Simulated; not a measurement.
The reference is ZrO2 (space group Pca2_1, No. 29).

```cif
data_O8Zr4
_chemical_formula_sum 'Zr4 O8'
_space_group_name_H-M_alt 'P 1'
_space_group_IT_number 1
_cell_length_a 5.28675
_cell_length_b 5.07266
_cell_length_c 5.09827
_cell_angle_alpha 90.000
_cell_angle_beta 90.000
_cell_angle_gamma 90.000
loop_
_space_group_symop_operation_xyz
  'x, y, z'
loop_
_atom_site_label
_atom_site_type_symbol
_atom_site_fract_x
_atom_site_fract_y
_atom_site_fract_z
_atom_site_occupancy
Zr1 Zr 0.03056 0.26646 0.24882 1
Zr2 Zr 0.96944 0.73354 0.74882 1
Zr3 Zr 0.53056 0.73354 0.24882 1
Zr4 Zr 0.46944 0.26646 0.74882 1
O1 O 0.36584 0.06772 0.10712 1
O2 O 0.63416 0.93228 0.60712 1
O3 O 0.86584 0.93228 0.10712 1
O4 O 0.13416 0.06772 0.60712 1
O5 O 0.22940 0.53634 0.00006 1
O6 O 0.77060 0.46366 0.50006 1
O7 O 0.72940 0.46366 0.00006 1
O8 O 0.27060 0.53634 0.50006 1
```

Level of theory: plane-wave PAW DFT at the r2SCAN level (unnamed code 500 eV), scalar-relativistic without spin-orbit coupling.

Before the change:

- Valence-band top at Γ: 0.00, -0.12, -0.27 eV
- Density: 5.99 g/cm³
- Band gap: 4.40 eV

Perturbation: every Zr is replaced by Sr; the structure is relaxed again. It leaves the parent's structure type and ends in Cmcm (6-atom primitive cell), with all O atoms paired as peroxide (O–O 1.50 Å).

Tabulated Pauling electronegativity and covalent radius: Zr 1.33, 1.75 Å; Sr 0.95, 1.95 Å.

Problem. What does the calculation give for the valence-band top at Γ, density and band gap after the change?

Solution. The valence-band top at Γ (three highest levels, from the VBM) becomes 0.00, -0.48, -1.50 eV (base: 0.00, -0.12, -0.27 eV); the density shrinks by 1.61 g/cm³ to 4.38 g/cm³; the band gap decreases by 1.44 eV (4.40 eV → 2.96 eV).

Whether these cells are dynamically stable was not tested. As relaxed here, SrO2 is a hypothetical phase, not in the database extracts checked. The changes therefore compare an oxide with a peroxide, not two compounds of one structure type, and the levels at Γ belong to cells of different size (12 and 6 atoms), so they don't correspond one to one. This is not the structure that ZrO2 has at room temperature and ambient pressure.
